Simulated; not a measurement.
# TiC under a change: uniaxial strain ε_zz = −1.73 %

Base system: TiC in the rock salt structure (space group Fm-3m, No. 225; a = 4.293 Å; relaxed with 0.1 eV smearing). Axes: x, y, z lie along the cube axes.

Perturbation: the cell is compressed by 1.73 % along z with no lateral relaxation, atoms relaxed at fixed cell.

Calculations: PBEsol/PAW, no spin-orbit coupling. Settings: 23×23×23 k-points, 0.1 eV Fermi–Dirac smearing.

```tsv
quantity	base	changed	shift
volume per atom	9.89 Å³	9.72 Å³	-0.17 Å³
space group	Fm-3m (No. 225)	I4/mmm (No. 139)	–
shortest interatomic distance	214.7 pm	211.0 pm	-3.7 pm
energy relative to the base (free energy F)	0 meV/atom	+5.5 meV/atom	+5.5 meV/atom
band gap	zero	zero	–
stress (xx, yy, zz, yz, xz, xy; compression positive)	–	(2.2, 2.2, 10.6, 0.0, 0.0, 0.0) GPa	–
```

Final structure:

```
TiC
1.0
    0.00000     2.14668     2.10955
    2.14668     0.00000     2.10955
    2.14668     2.14668     0.00000
C Ti
1 1
Cartesian
  0.00000   0.00000   0.00000
  2.14668   2.14668   2.10955
```

No symmetry-breaking start was tried, so stability is untested. Run without spin polarisation: TiC.
